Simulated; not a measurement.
Given:

```
CELL_PARAMETERS angstrom
      0.00000     3.05455     3.05455
      3.05455     0.00000     3.05455
      3.05455     3.05455     0.00000
ATOMIC_POSITIONS crystal
  Al 0.00000 0.00000 0.00000
  Sb 0.75000 0.75000 0.75000
```

All values below come from r2SCAN with spin-orbit coupling, rigid bands (plane waves, PAW). Condition of this run: hydrostatic pressure 2 GPa (the target of the relaxation). How the cell was made: cell and atoms relaxed with r2SCAN, then loaded as said.

Q: Predict the hole conductivity mass (n e² τ/σ) at 300 K, by direction if it differs.

A: 0.38 mₑ.

Q: What conductivity effective mass do dilute electrons have at 300 K?

A: 0.36 mₑ.

Q: And the band gap?

A: 1.25 eV at this level; semilocal functionals usually fall short of the measured gap.

Rigid bands, one relaxation time for all states, no polarons.
